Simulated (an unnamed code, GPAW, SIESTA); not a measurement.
## One structure in several programs: Rb₂Te (Fm-3m, 3 atoms in the cell)

Band-structure calculation.

```xyz
3
Lattice="0.0000 4.2811 4.2811 4.2811 0.0000 4.2811 4.2811 4.2811 0.0000" Properties=species:S:1:pos:R:3 pbc="T T T"
Rb     2.1406     2.1406     2.1406
Rb     6.4217     6.4217     6.4217
Te     0.0000     0.0000     0.0000
```

Shared settings, as the unnamed code writes them: kpoints.mp_grid.grid = 6 6 6; scf.occupations.method = fermi_dirac; scf.occupations.width = 0.02 eV. Potentials and cutoffs stand in the table.

```json
[
 {"code": "GPAW", "model": "LDA (Perdew-Wang 92), GPAW PAW datasets LDA (gpaw-data 1.0.1)", "gap along the path (eV)": "1.65", "smallest direct gap (eV)": "1.86", "cutoff": "550 eV"},
 {"code": "SIESTA", "model": "LDA PW92, numerical atomic orbitals DZP, PseudoDojo LDA standard norm-conserving potentials (rewritten from UPF to PSML)", "gap along the path (eV)": "1.41", "smallest direct gap (eV)": "1.45", "cutoff": "grid 400 Ry"},
 {"code": "unnamed code", "model": "LDA (PW92), PAW files made with PBE", "gap along the path (eV)": "1.65", "smallest direct gap (eV)": "1.85", "cutoff": "420 eV"}
]
```

On the unnamed code's run: spin-orbit coupling is off.

The spread over the programs that give each value: gap along the path within 0.24 eV; smallest direct gap within 0.41 eV.

SIESTA uses small atom-centred bases, whose incompleteness enters pressures, forces and empty levels differently from a plane-wave cutoff.

In the gap along the path, SIESTA stands apart from the plane-wave programs.

The starting cell comes from a database of computed structures (which also holds hypothetical and non-ambient phases and stackings), without a prior relaxation at this level.

Left out of this page: Quantum ESPRESSO, Elk and FLEUR (not drawn, or without a comparable value).

Keys are those of the unnamed code.
